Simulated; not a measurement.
# CaC$_{2}$ (space group P-1, No. 2)

Space group P-1 (No. 2); a = 3.8303 Å, b = 3.8375 Å, c = 3.9354 Å, α = 65.33°, β = 64.16°, γ = 89.22°

| atom | site | symmetry | x | y | z |
|---|---|---|---|---|---|
| Ca | 1c | -1 | 0.0000 | 0.5000 | 0.0000 |
| C | 2i | 1 | 0.3912 | 0.8878 | 0.1944 |

All numbers come from an electronic-structure code, PBEsol, PAW, cutoff 420 eV, no spin-orbit coupling. Settings: 10×10×10 k-points, 0.05 eV Fermi–Dirac smearing.

| Item | Value |
|---|---|
| Volume per atom | 15.43 Å³ |
| Density | 2.30 g/cm³ |
| Band gap | 1.26 eV, indirect, k = (0.100, 0.100, -0.300) in the run's primitive reciprocal basis → U |
| Lowest conduction-band minima above the VBM | U (1/2, 1/2, 1/2) 1.26 eV; V (1/2, 1/2, 0) 1.45 eV |
| Total energy | -762.297 eV/atom (σ→0; compares only within this code and set-up) |

No phonon test of stability was made.
